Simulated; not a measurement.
**(Si,Ti)3N4: Ti$_{9}$N$_{16}$Si$_{3}$**

A 28-atom cell of (Si,Ti)3N4 started in the spinel nitride structure, site fractions Si 0.250, Ti 0.750, short-range order -0.11 in the first shell of the mixed sites (0 is random, a negative value favours unlike neighbours), space group P1 at the end.

Levels used, each named beside its values: PBE (plane waves to 420 eV, PAW); HSE06 (plane waves to 420 eV, PAW). Geometries and values that name no level are of the first. Spin–orbit coupling is left out; the runs are not spin-polarised; PBE gaps are too small against experiment. Its k-point mesh 4×4×3, Fermi–Dirac width 0.01 eV. HSE06 ran on meshes of its own (3×3×2); its edges and gaps are taken over the mesh and over extra points off it, mostly where PBE has its edges.

| Property | Value |
|---|---|
| volume per atom | 10.47 Å³ |
| N–Ti bonds | 2.045 Å on average, from 1.899 to 2.431 (48) |
| N–Si bonds | 1.874 Å on average, from 1.758 to 2.083 (15) |
| check of the structure type | not passed: over a tenth of the atoms count other neighbours than the ideal type within 1.2 times their shortest bond (scaled by covalent radii), so no mixing enthalpy is given |
| PBE gap over the mesh and listed points off it | 0.79 eV |
| HSE06 gap (3×3×2 mesh) | 1.83 eV |

```
CELL_PARAMETERS angstrom
      0.02085    -4.24611    -4.16321
     -0.05387    -4.25278     4.16977
     -8.27608    -0.03295     0.07466
ATOMIC_POSITIONS crystal
  Si 0.25604 0.50770 0.37889
  Ti 0.72708 0.02824 0.87050
  Ti 0.76443 0.47926 0.38622
  Ti 0.23265 0.97781 0.86923
  Ti 0.01086 0.23931 0.11989
  Ti 0.52362 0.73726 0.62534
  Ti 0.98537 0.73463 0.12571
  Si 0.45692 0.23265 0.62024
  Ti 0.49424 0.50101 0.00029
  Ti 0.99074 0.99062 0.50150
  Si 0.01831 0.49750 0.74610
  Ti 0.49525 0.00237 0.25892
  N  0.00614 0.25390 0.87466
  N  0.48502 0.72673 0.38347
  N  0.76015 0.50305 0.13282
  N  0.25804 0.00987 0.62809
  N  0.26271 0.48796 0.61505
  N  0.76446 0.00947 0.12034
  N  0.49577 0.25178 0.84583
  N  0.01750 0.72213 0.36656
  N  0.02245 0.74029 0.86904
  N  0.48216 0.27881 0.39912
  N  0.24187 0.49729 0.15022
  N  0.70673 0.02537 0.62302
  N  0.77503 0.52925 0.62534
  N  0.24349 0.00262 0.11650
  N  0.51150 0.77102 0.87092
  N  0.01147 0.26208 0.37618
```
